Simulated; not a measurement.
Take ZrS₂ in the CdI2 type structure (space group P-3m1, No. 164; a = 3.635 Å, c = 5.720 Å; layered, stacked along the Cartesian z axis) as the base. Axes: x lies along a and z along c of the hexagonal cell.

Modification: uniaxial strain ε_xx = −2.50 %, all other strain components held at zero, atoms relaxed at fixed cell.

Computed with PBE-D3(BJ) (PAW; 420 eV plane waves; scalar-relativistic without spin-orbit coupling).

### Question
Give the band edges at the high-symmetry points of the new zone, measured from its valence-band maximum.

### Answer
```json
[
 {"point": "Γ", "valence edge (eV)": "0.00", "conduction edge (eV)": "1.35"},
 {"point": "C", "valence edge (eV)": "-1.60", "conduction edge (eV)": "2.24"},
 {"point": "C₂", "valence edge (eV)": "-1.60", "conduction edge (eV)": "2.24"},
 {"point": "Y₂", "valence edge (eV)": "-1.29", "conduction edge (eV)": "0.80"},
 {"point": "M₂", "valence edge (eV)": "-0.88", "conduction edge (eV)": "0.49"},
 {"point": "D", "valence edge (eV)": "-2.01", "conduction edge (eV)": "2.35"},
 {"point": "D₂", "valence edge (eV)": "-2.01", "conduction edge (eV)": "2.35"},
 {"point": "A", "valence edge (eV)": "-0.32", "conduction edge (eV)": "1.30"},
 {"point": "L₂", "valence edge (eV)": "-0.85", "conduction edge (eV)": "0.58"},
 {"point": "V₂", "valence edge (eV)": "-1.48", "conduction edge (eV)": "0.79"}
]
```

The gap is 0.49 eV, indirect, Γ → M₂.

Stability against distortions was not tested. k-point labels follow each cell's own Brillouin zone.
